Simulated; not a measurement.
Structure of amorphous Si₂₄O₂₄C₁₂N₁₂ (periodic cell):

```xyz
72
Lattice="10.0516 -0.0006 0.3510 -0.0001 9.4810 0.1634 0.3505 0.1631 10.1749" Properties=species:S:1:pos:R:3 pbc="T T T"
Si     5.9367     4.4461     3.7550
Si     3.4304     5.3829     3.1405
Si     2.1083     0.7669     0.4717
Si     5.8238     9.3919     2.4055
Si     9.1304     7.6489     4.3729
Si     6.4056     0.7022     9.7004
Si     4.9345     0.6290     4.5779
Si     8.8689     0.4798     9.9467
Si     0.5965     1.1658     6.3990
Si     8.3521     1.8325     7.2651
Si     1.5841     7.8233     7.5354
Si     9.6348     2.4419     1.8796
Si     3.1598     3.4303     5.3052
Si     7.6566     6.5092     1.8882
Si     6.7305     4.3772     8.1669
Si     8.8613     4.5660    10.1344
Si     3.1106     3.0267     1.1143
Si     3.5567     7.7921    10.1087
Si     8.1186     1.1263     4.1801
Si    10.0951     5.1570     7.9183
Si     5.4789     4.2377     1.0112
Si     3.2192     8.1733     4.0438
Si     7.8239     5.7063     6.0180
Si     2.0292     1.4249     3.6023
O      2.5131     4.4912     4.2419
O      7.8328     1.3247     5.7664
O      3.2647     2.2146     9.8972
O      1.7516     1.9735     7.3217
O      8.7839     2.3792     3.3512
O      8.9439     1.1642     1.1203
O      0.8902     9.0517     6.6022
O      4.8980     8.0553     9.1267
O      6.6253     5.0375     2.2212
O      2.0078     9.2708     3.7916
O      0.9613     1.7695     4.8590
O      8.7112     6.6514     3.1197
O      6.9356     5.8035     7.4039
O      7.1247     4.7406     4.8704
O      8.9465     9.2435     4.0135
O      9.2948     5.1393     6.4632
O      0.4564     6.6858     7.8875
O      7.6148     3.3219     7.3086
O      3.1351     8.9827     0.9781
O      6.5299     0.8162     3.7014
O      8.5127     5.9202     0.6371
O      2.7008     6.8537     3.2585
O      8.0013     7.2529     5.5165
O      4.8405     5.6439     4.0260
C      6.8130     8.1169     1.5423
C      4.8461     3.0059     3.1250
C      4.9574     2.5420     1.6606
C      3.6350     5.0492     1.1951
C      3.6616     8.1363     5.9200
C      1.5346     2.0203     1.8797
C      1.3856     9.3276     9.6159
C      1.9848     3.2121     6.8068
C      3.9548     2.1871     4.1531
C      4.6046     9.1696     6.2754
C      5.2394     9.2952     8.6527
C      4.4275     4.0239     6.6032
N      7.5184     8.9190    10.5144
N      5.1026     0.2400     7.2908
N      5.0664     4.0374     7.5874
N      2.1890     8.3532     9.1206
N      3.1662     6.0730     0.4146
N      2.9082     7.3362     6.6603
N      1.4344     4.2741     7.1705
N      7.8292     1.2890     8.8083
N      4.6050     8.9718     3.4689
N      6.9939     4.3691     9.8440
N     10.2542     9.3943     9.4380
N      5.6270     1.2495     1.1290
```

The numbers are results of PBE, scalar-relativistic without spin-orbit coupling (plane waves to 420 eV, PAW), not measurements. In the spin-polarised cell the level spacing at the Fermi energy can part levels of unlike spin.

The cell was made by melting and quenching with the CHGNet potential and then relaxed with DFT. O and N atoms were pushed apart under 1.9 Å during the dynamics, to hinder bonds among them. The hot cell started wider than the set density and was brought back towards it in steps. It is the lowest in DFT energy of 2 quenches. It is a model cell: composition and starting density were chosen by hand, and all elements were melted together. No dispersion term was used. Its density started from a set value of 2.35 and ended at 2.35 g/cm³. The quench (nominally 470 K/ps over its main leg) was far faster than any real one, so the model tends to hold more defects than a real film. A cell of this size samples the disorder only roughly. The volume was held where the preparation left it and the shape relaxed, at a PBE pressure of -1.2 GPa (tension). Stress components on the final sampling reach 1.3 GPa.

Neighbours within Si-Si 2.60 Å, Si-O 2.04 Å, Si-C 2.19 Å, Si-N 2.06 Å, O-O 1.58 Å, O-C 1.56 Å, O-N 1.64 Å, C-C 1.78 Å, C-N 1.74 Å, N-N 1.70 Å count as bonded. Two cations that share two anions don't count as bonded, nor two that share one unless they lie closer than Si-Si 2.38 Å, Si-C 2.00 Å, C-C 1.63 Å.

Q: Give the coordination numbers, mean bond lengths and angles.

A: 
```yaml
Mean coordination of Si: 3.79 (1 with 2, 3 with 3, 20 with 4)
Mean coordination of O: 2.08 (22 with 2, 2 with 3)
Mean coordination of C: 3.25 (1 with 2, 7 with 3, 4 with 4)
Mean coordination of N: 2.50 (6 with 2, 6 with 3)
Mean Si-O bond: 1.674 Å (spread 0.059 Å, 48 counted)
Mean Si-C bond: 1.943 Å (spread 0.081 Å, 21 counted)
Mean Si-N bond: 1.741 Å (spread 0.064 Å, 20 counted)
Mean C-N bond: 1.340 Å (spread 0.097 Å, 10 counted)
Bond angle at Si: mean 108.9°, spread 11.0°
Bond angle at O: mean 128.4°, spread 16.1°
Bond angle at C: mean 114.7°, spread 15.2°
Bond angle at N: mean 123.5°, spread 18.5°
```

Q: List the pairs of like atoms that count as bonded by the rules above.

A: Si9-Si10 (2.45 Å), C50-C51 (1.54 Å), C50-C57 (1.59 Å), C53-C58 (1.44 Å).
